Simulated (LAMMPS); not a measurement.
MD of Mo (bcc) at zero pressure, 250 atoms, as a liquid; each row is its own run.

Computed with MD with a machine-learned potential, pair style snap, file Mo_Chen_PRM2017.snap; code LAMMPS.

```csv
T (K),D(Mo) (cm²/s)
2610,4.19e-5
3190,8.52e-5
3620,0.000114
4050,0.000156
```

**Question.** Fit an Arrhenius law, ln y = a + b / x, to these rows (x is the first column, y the second) and predict the run at x = 2900.

**Answer.** Least squares gives a = -6.4165 and b = -9534. The slope times kB gives an activation energy of 0.82 eV. At x = 2900 the fit predicts 6.10e-5 cm²/s. The run itself gave (6.8 ± 0.7) × 10^-5 cm²/s, so the fit is 10 % low.

Caution (1 of the 5 runs): this liquid lies under the measured melting point of 2896 K, so it is undercooled or the potential melts low.
